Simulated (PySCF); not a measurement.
PySCF 2.14.0, CCSD(T) (frozen core)/def2-svp: Ga(H)2(Cl)(OH2) (O.[Cl][GaH2]), 7 atoms. The geometry is a generated start, not checked to be a minimum at this level.

```
Quantity                                               Value
-------------------------------  ---------------------------
task                                                 ccsd(t)
basis                                               def2-svp
two-electron scheme              exact four-centre integrals
frozen core                                             true
mol.max_memory                                       7000 MB
mf.init_guess                                minao (default)
mf.DIIS                                      CDIIS (default)
mf.diis_space                                    8 (default)
mf.conv_tol                                  1e-09 (default)
basis functions (reference run)                           84
```

```xyz
7

Ga     0.3447    -0.8760    -0.3544
H      0.9427    -1.5609     0.9020
H      1.3313    -0.2191    -1.3601
Cl    -1.5408    -1.4453    -1.0266
O     -0.2666     1.0082     0.5935
H     -1.1549     1.3623     0.4559
H      0.3436     1.7308     0.7896
```
Charge 0, spin multiplicity 1.

Yardstick: the run with mycc.conv_tol = 1e-09 Hartree, mycc.conv_tol_normt = 1e-07, which is not proven converged either. Each setting ran once; only counts and results are compared.

Settings tried, all else as in the reference:
- mycc.conv_tol = 0.0001 Hartree, mycc.conv_tol_normt = 0.001
- mycc.conv_tol = 1e-05 Hartree, mycc.conv_tol_normt = 0.0001
- mycc.conv_tol = 1e-07 (default), mycc.conv_tol_normt = 1e-05 (default)
- mycc.conv_tol = 0.001 Hartree, mycc.conv_tol_normt = 0.01

**Question.** Sort the settings: which keep to the reference within 0.10 meV/atom in energy, and which don't?

**Answer.** Within it: mycc.conv_tol = 1e-07 (default), mycc.conv_tol_normt = 1e-05 (default); mycc.conv_tol = 1e-05 Hartree, mycc.conv_tol_normt = 0.0001; mycc.conv_tol = 0.0001 Hartree, mycc.conv_tol_normt = 0.001. Outside: mycc.conv_tol = 0.001 Hartree, mycc.conv_tol_normt = 0.01.

```csv
setting,CCSD iterations,energy against the reference
the reference,14,—
"mycc.conv_tol = 1e-07 (default), mycc.conv_tol_normt = 1e-05 (default)",10,under 0.001 meV/atom
"mycc.conv_tol = 1e-05 Hartree, mycc.conv_tol_normt = 0.0001",7,+0.0016 meV/atom
"mycc.conv_tol = 0.0001 Hartree, mycc.conv_tol_normt = 0.001",5,−0.0041 meV/atom
"mycc.conv_tol = 0.001 Hartree, mycc.conv_tol_normt = 0.01",4,−0.27 meV/atom
```

Total energies are compared; such shifts often cancel in part in energy differences. The tolerance is a choice made for this comparison.
